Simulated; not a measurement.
Tm: thickness series

The parent structure is Tm in the hcp (Mg type) structure (space group P6_3/mmc, No. 194; a = 3.668 Å, c = 5.969 Å; ferromagnetic). Axes: x lies along a and z along c of the hexagonal cell.

Free-standing slabs (1 atom(s) a layer) normal to the z axis with 15 Å of vacuum; in-plane cell held at bulk.

Level of theory: PBE, no SOC.

Notes on the quantities. excess energy per area of both faces: slab less bulk energy over the cell's area: twice a surface energy; uncertain by up to 0.08 J/m².

```json
[
 {"change": "base", "shortest interatomic distance": "3.660 Å", "excess energy per area of both faces": "–", "largest site moment": "1.18 μB"},
 {"change": "1 layer", "shortest interatomic distance": "3.668 Å", "excess energy per area of both faces": "–", "largest site moment": "1.08 μB"},
 {"change": "2 layers", "shortest interatomic distance": "3.550 Å", "excess energy per area of both faces": "___", "largest site moment": "1.11 μB"},
 {"change": "3 layers", "shortest interatomic distance": "3.597 Å", "excess energy per area of both faces": "1.27 J/m²", "largest site moment": "1.11 μB"},
 {"change": "4 layers", "shortest interatomic distance": "___", "excess energy per area of both faces": "1.27 J/m²", "largest site moment": "1.12 μB"},
 {"change": "5 layers", "shortest interatomic distance": "3.604 Å", "excess energy per area of both faces": "1.3 J/m²", "largest site moment": "1.13 μB"},
 {"change": "6 layers", "shortest interatomic distance": "3.605 Å", "excess energy per area of both faces": "1.3 J/m²", "largest site moment": "1.14 μB"}
]
```

Q: Fill in the withheld entries from the trend.

A: 
- 2 layers, excess energy per area of both faces: 1.24 J/m²
- 4 layers, shortest interatomic distance: 3.601 Å

Other magnetic orders, which the real material may have, were not ruled out. Open 4f shells without U are poorly described, and the f state was not checked. Slab and bulk use different k-meshes, which limits the precision of the excess energy. Stability against distortions was not tested.
